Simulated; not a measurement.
Starting geometry of a relaxation of a model of amorphous Si$_{40}$O$_{20}$, as a machine-learned potential (CHGNet) left it. It is a model cell: composition and starting density were chosen by hand, and all elements were melted together. Formal charges leave 120 electrons over.

```
OSi2
1.0
   10.35762     0.00000     0.00000
    0.00000    10.35762     0.00000
    0.00000     0.00000    10.35762
Si O
40 20
Direct
  0.22050   0.14807   0.45276
  0.50133   0.59633   0.13127
  0.49373   0.95286   0.28867
  0.56807   0.31117   0.17721
  0.05076   0.48818   0.36528
  0.08186   0.97078   0.74643
  0.84007   0.19504   0.78402
  0.69820   0.71019   0.43058
  0.87435   0.00685   0.66952
  0.89098   0.82147   0.40136
  0.27718   0.65504   0.14639
  0.63324   0.10653   0.39633
  0.33068   0.17358   0.06311
  0.15011   0.56029   0.73737
  0.21840   0.49308   0.00782
  0.26639   0.21580   0.77626
  0.01573   0.15149   0.35808
  0.31895   0.93986   0.44097
  0.78749   0.71901   0.09682
  0.43674   0.97835   0.06780
  0.61004   0.76377   0.23431
  0.81239   0.70464   0.86931
  0.04285   0.31862   0.50543
  0.64612   0.00368   0.97216
  0.98101   0.78775   0.19188
  0.84573   0.03480   0.44598
  0.64186   0.21218   0.88127
  0.13580   0.71846   0.50490
  0.88643   0.37728   0.66180
  0.87113   0.95561   0.04189
  0.03352   0.20236   0.13825
  0.26578   0.83682   0.01430
  0.05273   0.85078   0.93495
  0.54296   0.12535   0.69212
  0.00706   0.41868   0.03072
  0.92963   0.55725   0.19068
  0.51559   0.83586   0.65120
  0.68970   0.43509   0.56717
  0.59866   0.62847   0.83583
  0.94609   0.52121   0.82721
  0.56349   0.46550   0.20462
  0.72057   0.55489   0.46694
  0.49469   0.73278   0.76855
  0.18777   0.69122   0.65340
  0.25382   0.54184   0.85337
  0.32111   0.24887   0.92283
  0.63505   0.23529   0.29772
  0.98262   0.74988   0.51903
  0.18284   0.15780   0.11141
  0.20101   0.83572   0.42095
  0.38524   0.87758   0.57338
  0.53745   0.58143   0.97273
  0.14650   0.11559   0.78927
  0.57219   0.96913   0.71264
  0.16272   0.58683   0.42157
  0.38655   0.14368   0.70457
  0.58181   0.16266   0.54106
  0.93279   0.10131   0.06879
  0.62115   0.77938   0.55036
  0.41614   0.26635   0.16020
```

Method: PBE, scalar-relativistic without spin-orbit coupling (plane waves to 420 eV, PAW). Sampling: the zone centre alone; Fermi-Dirac width 0.02 eV; no spin polarisation. The cell may change its volume, not its shape.

Neighbours within Si-Si 2.60 Å, Si-O 2.04 Å, O-O 1.58 Å count as bonded. Two cations that share two anions don't count as bonded, nor two that share one unless they lie closer than Si-Si 2.38 Å.

Task: What does the relaxation do?

Result: The energy falls by 185 meV/atom in 57 steps, and the largest force component goes from 1.15 to 0.018 eV/Å. Self-consistency was reached. The volume changes by -5.1 %, to 1054.0 Å³ (the energy change holds a step of up to some meV/atom where a fresh plane-wave basis is taken at the new cell). Stress components of up to 1.6 GPa stay. Mean coordination at one set of cut-offs (metal atoms count anions alone where O, N, F or Cl are present): Si 3.50 to 3.90, O 2.00 to 2.10. A later run seeded with moments lost them.

Task: Which 12 atoms move most, and how (Å, apart from the cell's own change and a common shift)?

Result: 
```
atom     dx     dy     dz
----  -----  -----  -----
Si7   -1.34   0.77  -0.25
Si29   0.32  -0.69  -1.25
Si38   0.57   0.49   1.13
Si23   1.02  -0.22  -0.39
Si9   -0.10   1.10   0.08
Si1   -0.58  -0.83   0.30
Si32  -0.72  -0.39   0.54
O50    0.60  -0.78   0.00
Si5    0.76  -0.05  -0.61
Si30  -0.29   0.27  -0.80
O44    0.41  -0.78  -0.12
Si27  -0.51   0.19   0.70
```
